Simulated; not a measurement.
# S on the O site (S_O) in metastable alpha Ga2O3

Computed with PBE, PAW (plane waves to 420 eV). Cell: 120 sites, 2×2×1 repeats of a cell of 30 atoms; final energies on a 2×2×2 Γ-centred mesh. Site at the start: the O site. Charged cells carry a point-charge image correction with potential alignment at far atoms. Dielectric constants: PBE linear response of the host. Host gap at this level: 2.40 eV. A cell of this size leaves errors of a few tenths of an eV. Levels are measured in PBE's own, too narrow, gap. Spin–orbit coupling is left out. Each state is the lowest found from its start.

Formation energies E_f are given with the Fermi level at the valence-band maximum. Chemical conditions: Ga-rich (Δμ(O) = -2.99 eV, Δμ(S) = -1.33 eV, bounded by GaS (P6_3/mmc); only phases computed here count, gases as isolated molecules at 0 K). Reference phases: O: O2 molecule in a box, S: S8 molecule in a box.

Charges with a result: +1, 0, −1. Others weren't obtained, and one of them could lie lower, also by skipping a charge.

| charge | moment (μB) | point group | largest move off a lattice site (Å) | image correction with alignment (eV) | E_f, Ga-rich (eV) |
|---|---|---|---|---|---|
| +1 | 1.0 | C1 | 0.40 | 0.21 | 1.97 |
| 0 | not spin-polarised | C2 | 0.29 | 0.00 | 2.44 |
| −1* | quenched | C2 | 0.29 | – | – |

* At this level the carrier isn't localised at the defect: at charge −1 electrons occupy the conduction band. Such a state is shallow or no state of the defect, and this cell gives it no level.

Point groups are those of the whole cell at tolerances of 0.03 and 0.1 Å ("near" where only the looser one holds); none is given for unsettled states.

Starting moments that weren't kept: charge −1 began with 1 μB and ended with 0.0.

Transition levels above the valence-band maximum: ε(+1/0) = 0.47 eV. On the lower envelope of the bound states, inside the gap: (+1/0) at 0.47 eV.

Flagged in the runs: a host whose relaxation on this sampling wasn't shown to rest.
